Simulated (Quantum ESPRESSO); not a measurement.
Input and output of a self-consistent single point for CuI (Imm2, 2 atoms in the cell) (Quantum ESPRESSO).

Level of theory: PBEsol, PseudoDojo standard norm-conserving (PBESOL) pseudopotentials (plane waves; Quantum ESPRESSO).

The change in words: 1 x 1 x 1 supercell, one Cu atom moved by 0.02 angstrom along z. Reference geometry:
```xyz
2
Lattice="0.0000 3.0401 3.0401 3.0401 0.0000 3.0401 3.0401 3.0401 0.0000" Properties=species:S:1:pos:R:3 pbc="T T T"
Cu     0.0000     0.0000     0.0000
I      1.5201     1.5201     1.5201
```

Reference input (self-consistent single point, DFT, PBEsol, plane waves, PseudoDojo standard norm-conserving (PBESOL) pseudopotentials): ecutwfc = 95 Ry; occupations = smearing; smearing = fermi-dirac; degauss = 0.0036749 Ry; potentials = {Cu: Cu.upf, I: I.upf}; K_POINTS = automatic 5 5 5 0 0 0; conv_thr = 1e-10 Ry; mixing_beta = 0.4. This run's input differs from it in these lines:

```diff
@@ -29,3 +29,3 @@
 ATOMIC_POSITIONS bohr
-Cu    0.000000000    0.000000000    0.000000000
+Cu    0.000000000    0.000000000    0.037790634
 I     2.872501817    2.872501817    2.872501817
```

The program printed (abridged):

```
     Self-consistent Calculation

     iteration #  1     ecut=    95.00 Ry     beta= 0.40

     Threshold (ethr) on eigenvalues was too large:
     Diagonalizing with lowered threshold

     total energy              =    -404.80399055 Ry
     estimated scf accuracy    <       0.08395094 Ry

     iteration #  2     ecut=    95.00 Ry     beta= 0.40

     total energy              =    -404.82953974 Ry
     estimated scf accuracy    <       0.03258042 Ry

     iteration #  3     ecut=    95.00 Ry     beta= 0.40

     total energy              =    -404.83301950 Ry
     estimated scf accuracy    <       0.00177546 Ry

   [... 7 blocks of this kind left out ...]

     iteration # 11     ecut=    95.00 Ry     beta= 0.40

     total energy              =    -404.83349234 Ry
     estimated scf accuracy    <          1.0E-09 Ry

     iteration # 12     ecut=    95.00 Ry     beta= 0.40
     End of self-consistent calculation

     the Fermi energy is     7.0878 ev

!    total energy              =    -404.83349234 Ry
     estimated scf accuracy    <          9.8E-11 Ry
     smearing contrib. (-TS)   =      -0.00000015 Ry
     internal energy E=F+TS    =    -404.83349220 Ry

     convergence has been achieved in  12 iterations

     Forces acting on atoms (cartesian axes, Ry/au):

     atom    1 type  1   force =     0.00000000    0.00000000   -0.00165623
     atom    2 type  2   force =     0.00000000    0.00000000    0.00165623

     Total force =     0.002342     Total SCF correction =     0.000004

          total   stress  (Ry/bohr**3)                   (kbar)     P=      -29.14
  -0.00019803   0.00000903   0.00000000          -29.13        1.33        0.00
   0.00000903  -0.00019803   0.00000000            1.33      -29.13        0.00
  -0.00000000   0.00000000  -0.00019826           -0.00        0.00      -29.17

   JOB DONE.
```

The run converged in 12 iterations. Against the reference run the free energy stays essentially unchanged (within 1 meV/atom), the pressure hardly changes (-2.92 to -2.91 GPa), the largest force goes from 0.000 to 0.043 eV/Å and the gap on the mesh hardly changes (0.960 to 0.954 eV).

The starting cell has typed, rounded lattice constants, without a prior relaxation at this level. Its lattice was rescaled by up to half a per cent. For this run, on top of that: 1 x 1 x 1 supercell, one Cu atom moved by 0.02 angstrom along z. Spin-orbit coupling is off.

Cost on one core of a shared machine: roughly 50 s.
